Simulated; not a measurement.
```xyz
32
Lattice="1.5326 -6.9611 -4.7870 -1.6476 6.6178 -4.2611 7.5010 2.3483 4.7023" Properties=species:S:1:pos:R:3 pbc="T T T"
Ti     1.5607    -0.8694    -3.4633
Ru     0.0105     1.1207    -3.3543
Ru     1.4699    -5.6073    -3.7005
Ti     3.0732     5.5936    -3.1951
Ru     2.8981     1.1808    -3.1358
Ti     3.1089     1.2386     1.3737
Ru     1.4884     3.6735    -3.2995
Ti     3.0494    -3.5387    -3.5651
Ti    -0.6170     5.7482    -2.7269
Ti     7.6218    -1.0526     1.1281
Ru     5.9070     1.3499     1.5705
Ru     4.4437     3.4547    -3.2146
Ru     4.4639     3.5194     1.2497
Ti     4.5651    -1.1687    -3.5132
Ti     6.1182     5.4922     1.0894
Ru     5.8411     1.0622    -3.1910
Ti     2.7838    -1.3629    -0.9656
Ti     1.3366     1.1035    -1.0328
Ru     1.4963     0.7266    -5.7221
Ru     4.5045     5.4084    -1.0163
Ti     4.4910     1.0188    -1.0604
Ru     4.1671     0.4103    -5.4417
Ru     2.9244     3.1232    -0.9853
Ti     4.6305    -3.7101    -1.1431
Ti     2.9388    -1.7355    -5.7760
Ru    -0.0103     3.0685    -5.7354
Ti     7.2550     1.0662     3.6092
Ti     6.0829     3.2618    -0.9758
Ru     7.3687    -3.7356    -1.2266
Ti     6.2938    -1.3850    -1.3452
Ru     1.4269    -3.7943    -5.9777
Ru     7.1306     0.8017    -0.5312
```

Calculation: PBE (plane waves to 420 eV, PAW). Scalar-relativistic, without spin–orbit coupling; the runs are not spin-polarised. Its k-point mesh 5×5×5, Fermi–Dirac width 0.05 eV.

**Question.** The coordinates above are the relaxed ones. Work out from them the composition, volume per atom and bond lengths of this alloy cell. The cell started as a hexagonal close-packed alloy with the two metals mixed at random (no short-range order among nearest neighbours). Did it keep that structure?

**Answer.** A 32-atom cell of (Ru,Ti) started in the hexagonal close-packed structure, site fractions Ru 0.500, Ti 0.500, short-range order at the start 0.00 among the nearest mixed sites of the first mixed sublattice (0 is random, a negative value favours unlike neighbours), space group P1 at the end.
The volume per atom is 15.24 Å³ and the Ru–Ti bonds (within 1.22 times the sum of covalent radii) is 2.821 Å on average, from 2.460 to 3.579 (111). The Ti–Ti bonds (within 1.22 times the sum of covalent radii) is 3.061 Å on average, from 2.707 to 3.731 (59), the Ru–Ru bonds (within 1.22 times the sum of covalent radii) comes out as 2.855 Å on average, from 2.493 to 3.285 (50) and the check of the structure type comes out as not passed: over a tenth of the atoms count other neighbours than the ideal type within 1.2 times their shortest bond (scaled by covalent radii), so no mixing enthalpy is given.
